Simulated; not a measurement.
The (111) face of germanium can be cut between different planes. Symmetric, stoichiometric slabs relaxed in the 1x1 cell (14.4 Å²): top plane Ge, 0.83 Å over the next in the ideal cut; top plane Ge, 2.49 Å over the next in the ideal cut.

All values below come from PBE (plane waves to 420 eV, PAW). The slab with the 0.83 Å outer spacing was run with spin polarisation and keeps a moment on its surface atoms; the other was run without spin. Larger surface reconstructions are left out.

Problem. Rank these by surface energy (lowest first), as PBE gives it.

Solution. the cut with an outer spacing of 0.83 Å (1.02 J/m²), the cut with an outer spacing of 2.49 Å (1.84 J/m²)
